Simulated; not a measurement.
Base system: TiC in the rock salt structure (space group Fm-3m, No. 225; a = 4.293 Å; relaxed with 0.1 eV smearing).

Calculations: PBEsol, without spin-orbit coupling.

For the base:

* **Pressure**: 0.0 GPa
* **Band gap**: zero

Modification: the cell is scaled by 1.0504 in all directions; the atoms relax in the strained cell.

Problem. Estimate the effect on the pressure.

Solution. The pressure goes from zero to -29.3 GPa.

Problem. Predict the new energy relative to the base.

Solution. The energy rises by 163 meV/atom.

Problem. What happens to the band gap?

Solution. The band gap is still zero.

No phonon test of stability was made. All final runs are without spin polarisation.
